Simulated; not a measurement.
**Pressure series in CsPbBr3**

Base system: CsPbBr3 in the cubic perovskite structure (space group Pm-3m, No. 221; a = 5.938 Å).

Cell and atoms are relaxed at each pressure.

Method: r2SCAN (plane waves to 500 eV, PAW, no spin-orbit coupling).

Notes on the quantities. enthalpy: H = E + PV relative to the base's energy.

```
case              lattice parameter a    band gap        enthalpy
----------------  -------------------  ----------  --------------
base                         593.8 pm     2.03 eV               –
pressure −2 GPa              619.6 pm     2.44 eV   -0.55 eV/atom
pressure −1 GPa            (withheld)  (withheld)   -0.27 eV/atom
pressure 1.8 GPa             579.8 pm     1.71 eV   +0.45 eV/atom
pressure 4.2 GPa             566.3 pm     1.34 eV   +1.02 eV/atom
pressure 9 GPa               547.9 pm     0.70 eV   +2.05 eV/atom
pressure 18 GPa              525.9 pm        zero   +3.78 eV/atom
pressure 30 GPa              507.1 pm        zero   +5.84 eV/atom
pressure 45 GPa              491.0 pm        zero   +8.16 eV/atom
pressure 60 GPa              478.7 pm        zero  +10.29 eV/atom
```

### Question
What belongs in the blanks?

### Answer

- pressure −1 GPa, lattice parameter a: 604.4 pm
- pressure −1 GPa, band gap: 2.23 eV

The mesh was chosen for an insulator and is coarse for the gapless case. Spin-orbit coupling, missing from the scalar runs, can matter with Pb. Load acts through the strain it causes; cell and atoms are relaxed under it. No phonon test of stability was made. Competing high-pressure phases were not computed. The final runs are not spin-polarised. Many cubic perovskites are stable only at high temperature; tilts and polar distortions were not tested. This is not the structure that CsPbBr3 has at room temperature and ambient pressure. The zero or small gap of CsPbBr3 under pressure 18 GPa, CsPbBr3 under pressure 30 GPa, CsPbBr3 under pressure 45 GPa and CsPbBr3 under pressure 60 GPa can change with the level of theory.

The program is a quantum-chemistry and plane-wave code.
